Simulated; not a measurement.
# Sn: Sn → Os

The reference is Sn (space group I4_1/amd, No. 141; a = 5.947 Å, c = 3.212 Å).

Perturbation: every Sn is replaced by Os, then cell and atoms are relaxed.

Method: PBE/PAW, spin-orbit coupling left out, earlier PAW set. Γ-centred 19×19×19 mesh, Fermi–Dirac width 0.05 eV, for the changed cell.

```tsv
quantity	base	changed	shift
volume per atom	28.40 Å³	16.18 Å³	-12.227 Å³
density	6.94 g/cm³	19.53 g/cm³	+12.59 g/cm³
lattice parameter a	5.947 Å	4.850 Å	-1.097 Å
c/a ratio	0.540	0.567	+0.027
space group	I4_1/amd (No. 141)	I4_1/amd (No. 141)	–
shortest interatomic distance	3.080 Å	2.521 Å	-0.559 Å
band gap	zero	zero	–
```

No phonon test of stability was made. As relaxed here, Os is a hypothetical phase, not in the database extracts checked. The final runs are not spin-polarised. Os has a high density of states at the Fermi level and may be magnetic at this level.
